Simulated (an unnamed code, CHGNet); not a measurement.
For HgGa2Te4 (I-4, No. 82, 7 atoms in the cell; start mp-16337), the machine-learned potential CHGNet 0.3.0 (trained on PBE and PBE+U data) gives:

| Item | Result |
|---|---|
| equilibrium lattice constant a | 6.290 Å |
| lattice parameter c | 11.948 Å |

Q: What does PBEsol (unnamed code, plane waves, PAW) give for the same quantities?

A: 
- lattice constant a: 6.093 Å (decreases by 3.1 %)
- lattice parameter c: 11.803 Å (decreases by 1.2 %)

Changes are worked out from the printed values.

Unless a cell is named, each level is at its own relaxed cell (CHGNet 0.3.0 33.76, PBEsol 31.30 Å³/atom).

Levels without +SOC leave out spin–orbit coupling, which shifts energies and cells of such heavy elements.

Caveats: the relaxation could not lower the start's symmetry, so the cell can be a saddle point above a distorted one (CHGNet 0.3.0, PBEsol). The unnamed code's density-functional and Hartree–Fock values are scalar-relativistic unless marked +SOC, with PAW data made under PBE.

A start named mp-… is a Materials Project structure, which need not be a measured phase.
